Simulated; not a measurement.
Cell of (AlAs)6/(GaAs)6 zinc blende (001) superlattice on AlAs +2.0%, with its geometry taken from a PBE run:

```yaml
crystal:
  lattice:
    - [4.13225, 0.00000, 0.00000]
    - [0.00000, 4.13225, 0.00000]
    - [0.00000, 0.00000, 33.80580]
  atoms:
    - { symbol: Al, position: [0.00000, 0.00000, 0.00020] }
    - { symbol: As, position: [0.50000, 0.00000, 0.04168] }
    - { symbol: Al, position: [0.50000, 0.50000, 0.08319] }
    - { symbol: As, position: [0.00000, 0.50000, 0.12470] }
    - { symbol: Al, position: [0.00000, 0.00000, 0.16620] }
    - { symbol: As, position: [0.50000, 0.00000, 0.20771] }
    - { symbol: Al, position: [0.50000, 0.50000, 0.24921] }
    - { symbol: As, position: [0.00000, 0.50000, 0.29072] }
    - { symbol: Al, position: [0.00000, 0.00000, 0.33223] }
    - { symbol: As, position: [0.50000, 0.00000, 0.37373] }
    - { symbol: Al, position: [0.50000, 0.50000, 0.41522] }
    - { symbol: As, position: [0.00000, 0.50000, 0.45653] }
    - { symbol: Ga, position: [0.00000, 0.00000, 0.49856] }
    - { symbol: As, position: [0.50000, 0.00000, 0.54040] }
    - { symbol: Ga, position: [0.50000, 0.50000, 0.58221] }
    - { symbol: As, position: [0.00000, 0.50000, 0.62404] }
    - { symbol: Ga, position: [0.00000, 0.00000, 0.66587] }
    - { symbol: As, position: [0.50000, 0.00000, 0.70771] }
    - { symbol: Ga, position: [0.50000, 0.50000, 0.74954] }
    - { symbol: As, position: [0.00000, 0.50000, 0.79138] }
    - { symbol: Ga, position: [0.00000, 0.00000, 0.83321] }
    - { symbol: As, position: [0.50000, 0.00000, 0.87501] }
    - { symbol: Ga, position: [0.50000, 0.50000, 0.91685] }
    - { symbol: As, position: [0.00000, 0.50000, 0.95888] }
```

The numbers are results of PBE with spin-orbit coupling (plane waves to 420 eV, PAW), not measurements.  Its k-point mesh 8×8×1, Fermi–Dirac width 0.01 eV.

Task: Give the plane-averaged electrostatic potential energy of an electron along the normal (the smooth PAW potential), about its mean over the cell.

Result: 
```json
[
 {"z (Å)": "0.000", "V (eV)": "0.20"},
 {"z (Å)": "0.423", "V (eV)": "-0.25"},
 {"z (Å)": "0.704", "V (eV)": "-0.79"},
 {"z (Å)": "1.127", "V (eV)": "0.61"},
 {"z (Å)": "1.549", "V (eV)": "1.09"},
 {"z (Å)": "1.831", "V (eV)": "0.01"},
 {"z (Å)": "2.254", "V (eV)": "-0.62"},
 {"z (Å)": "2.676", "V (eV)": "0.15"},
 {"z (Å)": "2.958", "V (eV)": "0.15"},
 {"z (Å)": "3.381", "V (eV)": "-0.65"},
 {"z (Å)": "3.803", "V (eV)": "0.05"},
 {"z (Å)": "4.226", "V (eV)": "1.27"},
 {"z (Å)": "4.507", "V (eV)": "0.57"},
 {"z (Å)": "4.930", "V (eV)": "-0.79"},
 {"z (Å)": "5.353", "V (eV)": "0.02"},
 {"z (Å)": "5.634", "V (eV)": "0.20"},
 {"z (Å)": "6.057", "V (eV)": "-0.32"},
 {"z (Å)": "6.479", "V (eV)": "-0.47"},
 {"z (Å)": "6.761", "V (eV)": "0.70"},
 {"z (Å)": "7.184", "V (eV)": "1.03"},
 {"z (Å)": "7.606", "V (eV)": "-0.61"},
 {"z (Å)": "7.888", "V (eV)": "-0.58"},
 {"z (Å)": "8.311", "V (eV)": "0.17"},
 {"z (Å)": "8.733", "V (eV)": "-0.04"},
 {"z (Å)": "9.015", "V (eV)": "-0.69"},
 {"z (Å)": "9.437", "V (eV)": "0.15"},
 {"z (Å)": "9.860", "V (eV)": "1.26"},
 {"z (Å)": "10.283", "V (eV)": "-0.13"},
 {"z (Å)": "10.564", "V (eV)": "-0.78"},
 {"z (Å)": "10.987", "V (eV)": "0.05"},
 {"z (Å)": "11.409", "V (eV)": "0.12"},
 {"z (Å)": "11.691", "V (eV)": "-0.37"},
 {"z (Å)": "12.114", "V (eV)": "-0.39"},
 {"z (Å)": "12.536", "V (eV)": "1.18"},
 {"z (Å)": "12.818", "V (eV)": "0.97"},
 {"z (Å)": "13.241", "V (eV)": "-0.66"},
 {"z (Å)": "13.663", "V (eV)": "-0.16"},
 {"z (Å)": "13.945", "V (eV)": "0.18"},
 {"z (Å)": "14.367", "V (eV)": "-0.10"},
 {"z (Å)": "14.790", "V (eV)": "-0.76"},
 {"z (Å)": "15.072", "V (eV)": "0.28"},
 {"z (Å)": "15.494", "V (eV)": "1.34"},
 {"z (Å)": "15.917", "V (eV)": "0.01"},
 {"z (Å)": "16.199", "V (eV)": "-0.63"},
 {"z (Å)": "16.621", "V (eV)": "-0.48"},
 {"z (Å)": "17.044", "V (eV)": "-0.51"},
 {"z (Å)": "17.466", "V (eV)": "-0.67"},
 {"z (Å)": "17.748", "V (eV)": "-0.17"},
 {"z (Å)": "18.171", "V (eV)": "1.34"},
 {"z (Å)": "18.593", "V (eV)": "0.63"},
 {"z (Å)": "18.875", "V (eV)": "-0.47"},
 {"z (Å)": "19.297", "V (eV)": "-0.48"},
 {"z (Å)": "19.720", "V (eV)": "-0.55"},
 {"z (Å)": "20.002", "V (eV)": "-0.48"},
 {"z (Å)": "20.424", "V (eV)": "-0.61"},
 {"z (Å)": "20.847", "V (eV)": "0.93"},
 {"z (Å)": "21.129", "V (eV)": "1.42"},
 {"z (Å)": "21.551", "V (eV)": "0.10"},
 {"z (Å)": "21.974", "V (eV)": "-0.60"},
 {"z (Å)": "22.255", "V (eV)": "-0.49"},
 {"z (Å)": "22.678", "V (eV)": "-0.52"},
 {"z (Å)": "23.101", "V (eV)": "-0.65"},
 {"z (Å)": "23.382", "V (eV)": "-0.25"},
 {"z (Å)": "23.805", "V (eV)": "1.31"},
 {"z (Å)": "24.227", "V (eV)": "0.73"},
 {"z (Å)": "24.650", "V (eV)": "-0.67"},
 {"z (Å)": "24.932", "V (eV)": "-0.49"},
 {"z (Å)": "25.354", "V (eV)": "-0.55"},
 {"z (Å)": "25.777", "V (eV)": "-0.50"},
 {"z (Å)": "26.059", "V (eV)": "-0.64"},
 {"z (Å)": "26.481", "V (eV)": "0.85"},
 {"z (Å)": "26.904", "V (eV)": "1.23"},
 {"z (Å)": "27.186", "V (eV)": "0.19"},
 {"z (Å)": "27.608", "V (eV)": "-0.62"},
 {"z (Å)": "28.031", "V (eV)": "-0.53"},
 {"z (Å)": "28.312", "V (eV)": "-0.53"},
 {"z (Å)": "28.735", "V (eV)": "-0.64"},
 {"z (Å)": "29.158", "V (eV)": "0.22"},
 {"z (Å)": "29.439", "V (eV)": "1.25"},
 {"z (Å)": "29.862", "V (eV)": "0.81"},
 {"z (Å)": "30.284", "V (eV)": "-0.65"},
 {"z (Å)": "30.707", "V (eV)": "-0.48"},
 {"z (Å)": "30.989", "V (eV)": "-0.54"},
 {"z (Å)": "31.411", "V (eV)": "-0.45"},
 {"z (Å)": "31.834", "V (eV)": "-0.34"},
 {"z (Å)": "32.116", "V (eV)": "0.73"},
 {"z (Å)": "32.538", "V (eV)": "1.18"},
 {"z (Å)": "32.961", "V (eV)": "-0.51"},
 {"z (Å)": "33.242", "V (eV)": "-0.69"},
 {"z (Å)": "33.665", "V (eV)": "0.14"}
]
```
